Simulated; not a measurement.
Start from MoS2 in the 3R-MoS2 type structure (space group R3m, No. 160; layered, stacked along the Cartesian z axis).

```
MoS2
1.0
    1.58770     0.91666     6.19534
   -1.58770     0.91666     6.19534
    0.00000    -1.83332     6.19534
Mo S
1 2
Direct
  0.00000   0.00000   0.00000
  0.75029   0.75029   0.75029
  0.58300   0.58300   0.58300
```

Cartesian axes are those of the cell as printed.

All numbers come from r2SCAN+rVV10 (plane waves to 500 eV, PAW, no spin-orbit coupling), earlier PAW set.

Strains are applied to the cell and any free atomic positions relax; under biaxial strain the out-of-plane vector relaxes too; under stress the whole cell relaxes.

One change was made to it. Results:

```csv
quantity,base,after
smallest direct gap,1.79 eV,1.69 eV
shortest interatomic distance,2.403 Å,2.385 Å
band gap,1.02 eV,0.82 eV
```

### Question
Which change produced these results?
(A) biaxial strain +2.28 %, plane normal [001], relaxed out of plane
(B) strain tensor (xx, yy, zz, yz, xz, xy) = (−0.17, +1.67, −1.38, −0.79, −0.09, −2.24) %
(C) uniaxial stress, 3 GPa compression along x
(D) biaxial strain −2.36 %, plane normal [001], relaxed out of plane

### Answer
B, strain tensor (xx, yy, zz, yz, xz, xy) = (−0.17, +1.67, −1.38, −0.79, −0.09, −2.24) %. For comparison, the band gap in the other runs: uniaxial stress, 3 GPa compression along x gives 1.05 eV; biaxial strain +2.28 %, plane normal [001], relaxed out of plane gives 0.55 eV; biaxial strain −2.36 %, plane normal [001], relaxed out of plane gives 1.15 eV.

Beyond what the load breaks, stability against distortions was not tested.

The program is a first-principles code.
